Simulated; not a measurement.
Structures of equal composition on the (100) surface of rock-salt TaC: V on all Ta sites of the second plane; V on all Ta sites of the top plane. The slabs share one bottom face, and each structure is named by its start. These are constructed structures in small cells; real faces may alloy, dewet or reconstruct in larger ones, and not all known structures of the face are among them. Slabs of six planes, the one with V included, Fermi-Dirac smearing of 0.1 eV. Bottom of the slabs: a bare face, its two planes held. Relaxed from the named starts with such symmetry as they have, on meshes of like density; energies extrapolated to zero smearing; no spin-orbit coupling, no U. Spin-polarised runs, if any, are marked in brackets, and their order is one that fits the cell; the others ran without spin.

Host crystal: rock-salt TaC, a metal or without a clear band gap (PBE).

All values below come from PBE (plane waves to 420 eV, PAW).

Task: Put the candidates in order of energy per 1x1 cell, lowest first, for PBE.

Result: V on all Ta sites of the second plane (0.000 eV [spin start, no net moment]), V on all Ta sites of the top plane (0.480 eV [spin start, no net moment])
